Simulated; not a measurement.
Levels about the gap of amorphous Hf₁₈O₃₇Ag₂ (57 atoms in a cell of 746 Å³, 8.95 g/cm³; zone centre alone, so wide bands show as single levels with stretches between that a denser mesh fills), at the geometry that PBE relaxed, where it gives 0.3 GPa on a denser mesh. The participation number counts the atoms over which a state spreads; weights are charges in smoothed Voronoi cells. The levels come from a single point, so bond lengths are those of that geometry. Method of the levels: PBE, scalar-relativistic without spin-orbit coupling. Sampling: the zone centre alone; Fermi-Dirac width 0.02 eV; no spin polarisation. At PBE the highest filled level is localised, on 4.7 atoms by its participation number, and the lowest empty level lies 2.71 eV above it at the zone centre.

A CHGNet melt-quench gave the starting glass, which DFT then relaxed. O atoms were pushed apart under 1.9 Å during the dynamics, to hinder bonds among them. The hot cell started wider than the set density and was brought back towards it in steps. It is the lowest in DFT energy of 2 quenches. It is a model cell: composition and starting density were chosen by hand, and all elements were melted together. No dispersion term was used. Its density started from a set value of 8.95 and ended at 8.95 g/cm³. The simulated quench (nominally 380 K/ps over its main leg) is rapid and tends to freeze in more defects than a deposited or slowly cooled glass has. Values belong to this one cell and scatter from quench to quench. The volume was held where the preparation left it and the shape relaxed, at a PBE pressure of 0.3 GPa.

| E - E(highest filled), eV | filling | participation number | largest on | weight O | weight Hf | weight Ag |
|---|---|---|---|---|---|---|
| -0.77 | filled | 10.2 | O, 3 neighbours | 0.86 | 0.05 | 0.09 |
| -0.67 | filled | 19.2 | O, 3 neighbours | 0.86 | 0.05 | 0.08 |
| -0.59 | filled | 20.7 | O, 3 neighbours | 0.89 | 0.05 | 0.07 |
| -0.53 | filled | 10.1 | Ag, 3 neighbours | 0.67 | 0.04 | 0.30 |
| -0.41 | filled | 10.3 | Ag, 3 neighbours | 0.69 | 0.04 | 0.27 |
| -0.27 | filled | 7.2 | Ag, 5 neighbours | 0.65 | 0.04 | 0.31 |
| 0.00 | filled | 4.7 | Ag, 3 neighbours | 0.51 | 0.04 | 0.46 |
| 2.71 | empty | 15.6 | Ag, 5 neighbours | 0.50 | 0.21 | 0.28 |
| 3.62 | empty | 26.6 | Hf, 6 neighbours | 0.39 | 0.51 | 0.10 |
| 3.79 | empty | 24.7 | Hf, 7 neighbours | 0.39 | 0.54 | 0.06 |
| 3.89 | empty | 33.9 | Hf, 7 neighbours | 0.36 | 0.62 | 0.02 |
| 3.94 | empty | 28.3 | Hf, 6 neighbours | 0.40 | 0.55 | 0.04 |
| 4.00 | empty | 33.6 | Hf, 6 neighbours | 0.38 | 0.58 | 0.04 |
| 4.16 | empty | 25.8 | Hf, 5 neighbours | 0.37 | 0.62 | 0.01 |

Most localised among these is the filled level at +0.00 eV, shared about evenly between O and Ag; its largest single weight is on a Ag atom, which has 3 neighbours (O 2.20 Å, O 2.36 Å, Ag 3.05 Å).
